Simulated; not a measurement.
Consider CsPbCl3 in the cubic perovskite structure (space group Pm-3m, No. 221; a = 5.736 Å). Axes: x, y, z lie along the cube axes.

Method: PBE/PAW, without spin-orbit coupling.

Strains are applied to the cell and any free atomic positions relax.

One change was made to it. Results:

The hole mass becomes 0.24 mₑ along z, 0.22 mₑ across (at R) (base: 0.22 mₑ (at R)); the energy grows by 0.8 meV/atom.

Q: What was done to the base?
A) uniaxial strain ε_zz = +3.00 %
B) uniaxial strain ε_zz = +1.20 %
C) uniaxial strain ε_zz = +2.40 %

A: B, uniaxial strain ε_zz = +1.20 %. For comparison, the energy relative to the base in the other runs: uniaxial strain ε_zz = +3.00 % gives +4.6 meV/atom; uniaxial strain ε_zz = +2.40 % gives +3.0 meV/atom.

With Pb present, leaving out spin-orbit coupling can change the band edges. The levels and masses belong to the bands next to the band gap. Effective masses come from finite differences of ±0.01 Å⁻¹. Whether these cells are dynamically stable was not tested. Many cubic perovskites are stable only at high temperature; tilts and polar distortions were not tested. This is not the structure that CsPbCl3 has at room temperature and ambient pressure.
